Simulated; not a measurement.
Take BN in the wurtzite structure (space group P6_3mc, No. 186; a = 2.5545 Å, c = 4.2246 Å) as the base. Axes: x lies along a and z along c of the hexagonal cell.

Level of theory: PBE (PAW; 420 eV plane waves; scalar-relativistic without spin-orbit coupling).

Strains are applied to the cell and any free atomic positions relax.

One change was made to it. Results:

```json
[
 {"quantity": "energy relative to the base (free energy F)", "base": "0 meV/atom", "after": "+5.3 meV/atom"},
 {"quantity": "pressure (mean of the normal stresses, compression positive)", "base": "0.00 GPa", "after": "-6.29 GPa"}
]
```

Q: What was done to the base?
A) uniaxial strain ε_xx = +3.00 %
B) uniaxial strain ε_xx = +0.60 %
C) uniaxial strain ε_xx = +1.80 %

A: C, uniaxial strain ε_xx = +1.80 %. For comparison, the energy relative to the base in the other runs: uniaxial strain ε_xx = +0.60 % gives +0.6 meV/atom; uniaxial strain ε_xx = +3.00 % gives +14 meV/atom.

Stability against distortions was not tested.
